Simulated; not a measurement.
Starting geometry of a relaxation of a model of amorphous Si24O49Mg, as a machine-learned potential (CHGNet) left it. It is a model cell: composition and starting density were chosen by hand, and all elements were melted together.

```xyz
74
Lattice="10.3563 0.0000 0.0000 0.0000 10.3563 0.0000 0.0000 0.0000 10.3563" Properties=species:S:1:pos:R:3 pbc="T T T"
Si     5.3781     3.9553     1.3255
Si     2.1911    10.1197     1.6463
Si     4.6445     7.6752     3.2937
Si     1.4461     4.9792     0.5003
Si     4.5965     2.0068     9.5466
Si     4.9004     0.1898     3.2066
Si     8.9774     9.8380     5.6173
Si    10.0349     0.6203     8.1092
Si     5.6432     6.6729     0.5699
Si     5.8828    10.1422     5.9685
Si     9.6473     6.1745     9.0352
Si     7.4890     0.6144    10.0629
Si     5.5658     2.6920     6.9807
Si     7.3879     2.0542     2.3077
Si     7.6143     4.7245     7.0451
Si     3.3324     7.4857     0.3475
Si     1.7573     1.8704     9.9700
Si    10.1350     8.6793     2.9719
Si     8.5397     4.0432     4.1735
Si     0.3912     8.2388     7.2344
Si     5.4414     7.0221     6.0693
Si     0.7129     5.6638     3.4993
Si     8.1278     8.2009     0.5657
Si     2.5943     7.1027     5.3737
O      5.6511     5.1425     0.1800
O      0.7005     1.7407     8.7227
O      8.5094     4.1433     5.8236
O     10.3055     7.1100     3.3710
O      4.6433     4.4785     2.6194
O      7.3966    10.0617     5.3851
O      7.2593     9.3686    10.2330
O      6.9936     7.2130     1.2266
O      4.7439     7.5436     9.8490
O      8.5862     5.3264     8.1878
O      3.2330     7.8995     4.0568
O      1.3269     0.9223     0.8929
O      8.3377     2.4785     3.5701
O      6.8720     3.4391     7.6838
O      3.4625     0.4043     2.4519
O      2.6818     8.9190     0.5989
O      1.4527     5.2569     2.0995
O      8.6234     0.7922     8.9055
O      1.2196     9.3302     2.6482
O      5.8099     1.0322     6.9862
O      3.8591     6.6158     6.3180
O      6.0108     1.1837     9.6906
O      6.5297     5.9621     6.6423
O      4.7504     0.1111     4.8255
O      8.0981     1.1555     1.1342
O      4.3233     6.9826     1.7601
O      6.8862     3.3613     1.5006
O      6.0405     1.2424     2.8026
O      9.1439     8.7373     1.6894
O      0.0017     5.2579    10.1678
O      2.4609     6.1920    10.3069
O      7.4099     4.9984     3.6325
O      5.2193     3.3658     5.5967
O      5.3963     9.0210     2.8084
O      1.8385     3.4518     0.0722
O      1.7851     5.8388     4.7406
O      4.4693     2.8701     0.5453
O      1.6616     8.1583     6.1943
O      9.5698     9.6540     4.1276
O      5.6225     8.5861     6.5193
O      4.4701     2.8824     8.1873
O      5.5607     6.8419     4.3757
O      8.9079     7.4096     9.7650
O      0.4637     9.5189     8.2666
O      9.3342     8.4310     6.4130
O      0.4138     6.8316     8.0460
O      9.6669     0.6998     6.4957
O     10.0825     4.4437     3.8112
O      3.1843     1.1707     9.5463
Mg     5.6193     4.6269     4.2251
```

Computed with PBE, scalar-relativistic without spin-orbit coupling (plane waves to 420 eV, PAW). Sampling: the zone centre alone; Fermi-Dirac width 0.02 eV; no spin polarisation. The cell may change its volume and shape.

Neighbours within Si-Si 2.60 Å, Si-O 1.94 Å, Si-Mg 2.82 Å, O-O 1.58 Å, O-Mg 2.48 Å, Mg-Mg 3.19 Å count as bonded. Two cations that share two anions don't count as bonded, nor two that share one unless they lie closer than Si-Si 2.38 Å, Si-Mg 2.74 Å, Mg-Mg 3.10 Å.

**Question.** What does the relaxation do?

**Answer.** The energy falls by 16 meV/atom in 24 steps, and the largest force component goes from 0.28 to 0.019 eV/Å. The calculation finished and met its thresholds. The volume changes by +2.5 %, to 1138.5 Å³ (the energy change holds a step of up to some meV/atom where a fresh plane-wave basis is taken at the new cell). Stress components of up to 0.1 GPa stay. Mean coordination at one set of cut-offs (metal atoms count anions alone where O, N, F or Cl are present): Si 4.00 to 4.00, O 2.04 to 2.02, Mg 4.00 to 3.00.

**Question.** How do the atoms move (Å, apart from the cell's own change and a common shift)?

**Answer.** 
```csv
atom,dx,dy,dz
O56,-0.65,-0.46,0.84
O72,-0.68,0.76,-0.25
Mg74,-0.75,-0.47,0.37
O57,-0.73,-0.26,0.34
O45,0.20,-0.23,-0.67
O38,-0.05,0.31,-0.58
O41,-0.56,-0.23,-0.25
O28,0.36,0.32,-0.31
O65,0.44,0.09,0.36
O66,0.29,0.45,-0.19
O27,0.34,0.45,0.02
O67,0.46,0.02,0.31
O43,-0.17,0.48,-0.22
O54,0.09,-0.20,-0.50
O25,-0.20,-0.30,0.31
O42,0.17,-0.33,0.29
O60,-0.08,-0.05,-0.44
O61,0.11,-0.37,0.18
Si22,-0.26,0.17,-0.29
O34,-0.27,0.32,0.06
O47,0.10,0.39,-0.11
O53,-0.27,0.07,0.30
Si15,0.00,0.34,-0.21
O33,-0.06,-0.37,0.11
O32,0.14,-0.24,-0.27
O29,-0.29,-0.18,0.17
O73,0.16,0.00,-0.34
O36,0.32,0.10,-0.17
Si21,0.11,0.17,-0.31
Si24,0.05,-0.11,-0.34
O51,-0.05,0.06,0.35
Si1,-0.14,-0.16,0.26
O55,-0.18,0.03,0.28
O62,0.14,-0.30,-0.01
Si19,-0.20,0.20,0.16
O71,-0.11,-0.14,0.27
O64,-0.25,0.16,-0.07
O46,0.15,-0.23,-0.08
O63,0.18,0.10,0.19
O37,0.18,0.20,0.01
O52,0.09,0.10,0.24
O39,0.01,0.22,0.15
Si18,0.04,0.26,-0.02
O40,0.17,-0.01,0.20
O69,0.13,-0.13,-0.18
Si9,0.00,-0.25,0.04
O30,0.01,-0.25,0.05
Si12,0.08,-0.20,0.13
O59,0.22,0.02,-0.12
Si5,0.21,-0.11,0.02
Si17,0.21,-0.02,-0.11
Si8,0.06,-0.18,0.13
Si20,0.09,-0.18,-0.12
O68,0.15,-0.12,-0.10
O58,-0.07,0.13,-0.16
O31,0.06,-0.18,0.09
Si4,-0.12,-0.07,-0.15
Si2,0.07,0.19,0.00
Si3,0.09,0.18,-0.03
Si16,0.03,-0.08,0.18
O70,-0.05,-0.07,-0.15
Si14,0.04,0.08,0.15
O44,0.11,0.12,-0.05
Si7,0.05,-0.13,0.08
Si6,0.04,0.13,0.06
Si13,-0.11,0.08,0.06
Si23,0.08,-0.08,0.08
O26,0.04,-0.09,0.08
O50,0.10,-0.04,0.05
O49,-0.04,0.00,0.11
Si11,0.06,0.04,-0.09
O35,0.01,0.02,-0.11
O48,0.07,0.03,-0.04
Si10,0.00,0.03,-0.02
```
